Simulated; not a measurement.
The reference is Ag in the fcc (Cu type) structure (space group Fm-3m, No. 225; relaxed with 0.1 eV smearing).

```xyz
1
Lattice="0.0000 2.0523 2.0523 2.0523 0.0000 2.0523 2.0523 2.0523 0.0000" Properties=species:S:1:pos:R:3 pbc="T T T"
Ag     0.0000     0.0000     0.0000
```

Cartesian axes are those of the cell as printed.

All numbers come from r2SCAN, scalar-relativistic without spin-orbit coupling, earlier PAW set.

Base values:

| Quantity | Value |
|---|---|
| Shortest interatomic distance | 2.902 Å |

One thing is altered: uniaxial strain ε_zz = −5.89 %, all other strain components held at zero; the atoms relax in the strained cell.

Question: What does the calculation give for the energy relative to the base after the change?

Answer: The energy increases by 26 meV/atom.

Question: Predict the new stress.

Answer: The stress (xx, yy, zz, yz, xz, xy; compression positive) is (7.0, 7.0, 8.8, 0.0, 0.0, 0.0) GPa.

Stability against distortions was not tested.
